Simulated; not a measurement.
Starting structure for a constructed model of the (111) surface of fcc Au, a layer of Ti in place of the second plane (bottom of the slab: a bare face, its two planes held).

```yaml
crystal:
  lattice:
    - [2.93959, 0.00000, 0.00000]
    - [-1.46980, 2.54576, 0.00000]
    - [0.00000, 0.00000, 28.50000]
  atoms:
    - { symbol: Au, position: [0.33333, 0.66667, 0.28441] }
    - { symbol: Au, position: [0.66667, 0.33333, 0.36862] }
    - { symbol: Au, position: [0.00000, 0.00000, 0.45284] }
    - { symbol: Au, position: [0.33333, 0.66667, 0.53706] }
    - { symbol: Ti, position: [0.66667, 0.33333, 0.62632] }
    - { symbol: Au, position: [0.00000, 0.00000, 0.71559] }
```

All values below come from PBE (plane waves to 420 eV, PAW).

Model: 6-atom slab, 12.3 Å thick at the start, 15x15x1 mesh, Fermi-Dirac 0.1 eV, dipole correction, 2 atoms held, the rest relaxed; symmetry of the start imposed; no spin, no spin-orbit, no U. Held atoms (counted from 1): 1, 2.

Q: Which atoms move most when this structure relaxes, how far, and what energy is gained?

A: the energy falls by 0.36 eV. It is one candidate, not shown to be the stable structure of the face. Moves over a fifth of the largest (Å, atoms counted from 1):

```
atom    Δx    Δy     Δz
----  ----  ----  -----
Au6   0.00  0.00  -0.57
Ti5   0.00  0.00  -0.24
```

Path of the relaxation:

```csv
step,E − E_final (eV),largest force component (eV/Å)
1,0.363,1.067
2,0.090,0.552
3,0.017,0.093
4,0.000,0.038
5,0.000,0.011
```
